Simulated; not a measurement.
# PbI2: point defects

The reference is a 9-atom supercell of PbI2 in the CdI2 type structure (space group P-3m1, No. 164; a = 4.440 Å, c = 6.742 Å; layered) at its relaxed geometry.

One neutral defect a cell, atoms relaxed at fixed cell.

Calculations: PBEsol-D3(BJ) (PAW; 420 eV plane waves; no SOC), earlier PAW set.

```tsv
change	largest displacement of a host atom from its site in the perfect cell	pressure
perfect supercell	–	0.0 GPa
Li interstitial (started 2.96 Å from the nearest host atom)	[?]	[?]
Se on a Pb site	0.47 Å	-0.3 GPa
I interstitial (started 2.57 Å from the nearest host atom), symmetric start	0.72 Å	3.3 GPa
Si on a Pb site	0.26 Å	-1.2 GPa
```

Problem. Some entries are withheld; estimate them.

Solution. 
- Li interstitial (started 2.96 Å from the nearest host atom), largest displacement of a host atom from its site in the perfect cell: 0.16 Å
- Li interstitial (started 2.96 Å from the nearest host atom), pressure: 1.1 GPa

The cell is small, so the values are those of an ordered compound at a high defect concentration; dilute-limit values will differ. The mesh was chosen for an insulator and is coarse for the gapless case. Defects with a symmetric start kept the site's symmetry and may sit on a saddle; the others started slightly shaken. Starting moments died away, wholly or in part, for Li interstitial (started 2.96 Å from the nearest host atom), Se on a Pb site, I interstitial (started 2.57 Å from the nearest host atom) and Si on a Pb site; another magnetic solution may exist.
